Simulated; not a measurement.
For AlN (model structure, Fm-3m, No. 225, 6 atoms in the cell; like a known high-pressure phase), PBE-D3(BJ) (PAW) gives:

| Quantity | Result |
|---|---|
| lattice constant a | 4.035 Å |
| cohesive energy | 5.90 eV/atom |

What does r²SCAN (plane waves, PAW) give for the same quantities?


- lattice constant a: 4.038 Å (goes up by 0.1 %)
- cohesive energy: 5.65 eV/atom (decreases by 0.25 eV/atom)

Changes are worked out from the printed values.

Unless a cell is named, each level is at its own relaxed cell (PBE-D3(BJ) 8.21, r²SCAN 8.23 Å³/atom).

The program's density-functional and Hartree–Fock values are scalar-relativistic unless marked +SOC, with PAW data made under PBE.

A model structure was made by putting elements into a prototype or built by hand; it is no filed structure, need not be a known phase, and can be a saddle point held by its symmetry.
